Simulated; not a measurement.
Coverage and cell size: H on the 1x1 (100) surface of rock-salt TiC (cut with top plane C + Ti), one adsorbate a cell, in each cell the lowest of the starts that converged. Energies against ½ H2(g), without dispersion, zero-point or thermal terms; small cells hold the layer to their symmetry. A negative adsorption energy means that the adsorbate is more stable on the surface than in its reference.

Host crystal: rock-salt TiC, a metal or without a clear band gap (PBE).

Calculation: PBE (plane waves to 420 eV, PAW).

| area an adsorbate, end state | atoms | E_ads (eV) | height (Å) | Δ work function (eV) | rough cost |
|---|---|---|---|---|---|
| 9 Å², bonded to C | 9 | -0.14 | 1.23 | -2.25 | around 100 core-seconds (rough) |
| 19 Å², bonded to C | 17 | -0.39 | 1.26 | [?] | very roughly 3.0 core-minutes |
| 38 Å², bonded to C | 33 | [?] | 1.24 | -0.69 | roughly 3 core-minutes |

Q: Some entries are withheld; supply them.

A: 
- 19 Å², bonded to C, Δ work function (eV): -1.38
- 38 Å², bonded to C, E_ads (eV): -0.47
